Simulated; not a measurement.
**Element substitutions in BAs**

Base system: BAs in the zinc blende structure (space group F-43m, No. 216).

```
BAs
1.0
    0.00000     2.40468     2.40468
    2.40468     0.00000     2.40468
    2.40468     2.40468     0.00000
As B
1 1
Direct
  0.75000   0.75000   0.75000
  0.00000   0.00000   0.00000
```

Each row replaces one element on all its sites; cell and atoms are relaxed.

The values are results of an electronic-structure code, PBE, PAW, cutoff 420 eV, no SOC, earlier PAW set, not measurements.

**Question.** Only one of these keeps a band gap. Which?
A. B → Si
B. As → Bi
C. B → Ir

**Answer.** B, As → Bi. Computed: B → Si: zero; B → Ir: zero; As → Bi: 0.14 eV

With Bi present, leaving out spin-orbit coupling can change the band edges. No phonon test of stability was made. As relaxed here, SiAs, IrAs and BiB are hypothetical phases, not in the database extracts checked. All final runs are without spin polarisation. An odd electron count without spin: SiAs. The zero or small gap of BiB can change with the level of theory.
